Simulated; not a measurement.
# Ta: response to strain

Take Ta in the bcc (W type) structure (space group Im-3m, No. 229; a = 3.306 Å; relaxed with 0.1 eV smearing) as the base. Axes: x, y, z lie along the cube axes.

Strains are applied to the cell and any free atomic positions relax.

The values are results of r2SCAN/PAW, scalar-relativistic without spin-orbit coupling, not measurements.

Candidates:
(a) tensor shear ε_xy = +0.57 %
(b) tensor shear ε_xy = +1.43 %
(c) tensor shear ε_xy = +2.00 %

Notes on the quantities. energy relative to the base: free energy F.

Problem. Order them by energy relative to the base, highest first.

Solution. (c) tensor shear ε_xy = +2.00 % (+6.6 meV/atom), (b) tensor shear ε_xy = +1.43 % (+3.4 meV/atom), (a) tensor shear ε_xy = +0.57 % (+0.5 meV/atom)

Stability against distortions was not tested. The final runs are not spin-polarised.
